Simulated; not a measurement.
# Cubic perovskite BaHfO3: properties by level of theory

Reference values: lattice constant a 4.171 Å (measured, room temperature, no zero-point or thermal correction, our sources range from 4.171 to 4.180; as tabulated in Zhao et al. (2008), arXiv:0809.3506).

```tsv
level (code)	lattice constant a (Å)	bulk modulus B0 (GPa)	band gap (eV)	elastic constant C11 (GPa)	elastic constant C44 (GPa)	polycrystal shear modulus (GPa)
PBEsol	4.158	169	3.57	343	92.4	106
r²SCAN	4.177	171	…	340	99.0	109
PBE0	4.175	171	5.94	340	98.9	109
```

Question: Complete the blanks.

Answer: 
- r²SCAN, band gap (eV): 4.20

Computed values are for a static lattice. Spin–orbit coupling is included only where a level's name says +SOC; with heavier elements it mostly lowers gaps and can invert bands.  Band gaps are at the measured cell, elastic constants and shear moduli at each level's own relaxed cell. Cutoffs and k meshes differ between the levels. The program's density-functional and Hartree–Fock values are scalar-relativistic unless marked +SOC, with PAW data made under PBE.

The program's density-functional and Hartree–Fock values are scalar-relativistic unless marked +SOC, with PAW data made under PBE.

Computed values are for the static lattice.
